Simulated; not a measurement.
Start of a relaxation of (MgSe)7/(ZnTe)7 zinc blende (110) superlattice on ZnTe (MgSe held in this type, which need not be the stable form):

```
CELL_PARAMETERS angstrom
      4.36992     0.00000     0.00000
      0.00000     6.18000     0.00000
      0.00000     0.00000    29.83213
ATOMIC_POSITIONS crystal
  Mg 0.00000 0.00000 0.00000
  Se 0.50000 0.25000 0.00000
  Mg 0.50000 0.50000 0.06962
  Se 0.00000 0.75000 0.06962
  Mg 0.00000 0.00000 0.13923
  Se 0.50000 0.25000 0.13923
  Mg 0.50000 0.50000 0.20885
  Se 0.00000 0.75000 0.20885
  Mg 0.00000 0.00000 0.27846
  Se 0.50000 0.25000 0.27846
  Mg 0.50000 0.50000 0.34808
  Se 0.00000 0.75000 0.34808
  Mg 0.00000 0.00000 0.41769
  Se 0.50000 0.25000 0.41769
  Zn 0.50000 0.50000 0.48912
  Te 0.00000 0.75000 0.48912
  Zn 0.00000 0.00000 0.56236
  Te 0.50000 0.25000 0.56236
  Zn 0.50000 0.50000 0.63560
  Te 0.00000 0.75000 0.63560
  Zn 0.00000 0.00000 0.70885
  Te 0.50000 0.25000 0.70885
  Zn 0.50000 0.50000 0.78209
  Te 0.00000 0.75000 0.78209
  Zn 0.00000 0.00000 0.85533
  Te 0.50000 0.25000 0.85533
  Zn 0.50000 0.50000 0.92857
  Te 0.00000 0.75000 0.92857
```

The numbers are results of PBE (plane waves to 420 eV, PAW), not measurements. No spin–orbit coupling. Its k-point mesh 6×4×1, Fermi–Dirac width 0.01 eV.

Held fixed: cell quantities a, b, angles; free forces relaxed under 0.02 eV/Å.

What does it relax into, and how much energy is released?

The energy falls by 0.282 eV, and the end has space group Pmm2, which the start had and the run cannot lower.

```
CELL_PARAMETERS angstrom
      4.36992     0.00000     0.00000
      0.00000     6.18000     0.00000
      0.00000     0.00000    29.77929
ATOMIC_POSITIONS crystal
  Mg 0.00000 0.02314 0.00178
  Se 0.50000 0.25983 0.00024
  Mg 0.50000 0.52279 0.06936
  Se 0.00000 0.76229 0.07054
  Mg 0.00000 0.02216 0.13968
  Se 0.50000 0.26362 0.13907
  Mg 0.50000 0.52135 0.20885
  Se 0.00000 0.76277 0.20885
  Mg 0.00000 0.02216 0.27802
  Se 0.50000 0.26362 0.27862
  Mg 0.50000 0.52279 0.34833
  Se 0.00000 0.76229 0.34716
  Mg 0.00000 0.02314 0.41591
  Se 0.50000 0.25983 0.41745
  Zn 0.50000 0.48309 0.48792
  Te 0.00000 0.73416 0.48932
  Zn 0.00000 0.98161 0.56274
  Te 0.50000 0.23260 0.56158
  Zn 0.50000 0.48233 0.63516
  Te 0.00000 0.73224 0.63579
  Zn 0.00000 0.98313 0.70885
  Te 0.50000 0.23302 0.70885
  Zn 0.50000 0.48233 0.78253
  Te 0.00000 0.73224 0.78190
  Zn 0.00000 0.98161 0.85495
  Te 0.50000 0.23260 0.85611
  Zn 0.50000 0.48309 0.92978
  Te 0.00000 0.73416 0.92837
```
